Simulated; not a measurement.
N on monolayer 1H WS2, one in a 3x3 cell, energies for each (79.2 Å²). Energies are against ½ N2(g), without zero-point or thermal terms; each row is named by its start.

All values below come from PBE (plane waves to 420 eV, PAW).

Problem. Which site binds most strongly?
(A) top S
(B) bridge S-S (span 3.2 Å)

Solution. A, top S. Adsorption energies: top S 3.99 eV; bridge S-S (span 3.2 Å) 5.12 eV.
